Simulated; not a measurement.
Consider Cu in the fcc (Cu type) structure (space group Fm-3m, No. 225; a = 3.630 Å).

The other end (x = 1) is Ni in the fcc (Cu type) structure (space group Fm-3m, No. 225; ferromagnetic): 10.89 Å³/atom, gap zero.

Level of theory: PBE, PAW, cutoff 420 eV, no SOC.

Before the change:

```
Property                                   Result
-----------------------------  ------------------
Magnetic state                 not spin-polarised
Shortest interatomic distance             2.567 Å
Band gap                                     zero
```

One thing is altered: Ni replaces 66.7 % of the Cu, ordered in a cell of 3 atoms (starting symmetry P-3m1) and fully relaxed.

Starting cell:

```
CuNi2
1.0
   -1.77815     0.00000    -1.77815
    1.77815    -1.77815     0.00000
   -3.55630    -3.55630     3.55630
Ni Cu
2 1
Direct
  0.00000   0.00000   0.00000
  0.33333   0.66667   0.66667
  0.66667   0.33333   0.33333
```

**Question.** What does the calculation give for the magnetic state, shortest interatomic distance, mixing energy and band gap after the change?

**Answer.** The magnetic state goes from not spin-polarised to ferromagnetic; the shortest interatomic distance shrinks by 0.091 Å to 2.476 Å; the mixing energy amounts to +0.02 eV/atom (to 0.01 eV only: unlike meshes or grids); the band gap stays zero.

The magnetic state is the one reached from the starting moments; the real material's order can differ, and small cells can't hold many antiferromagnetic ones. These are small ordered cells, not random alloys; other orderings at the same x differ. Stability against distortions was not tested. Spin-polarised in the final run: CuNi2 and Ni; the other runs are not.
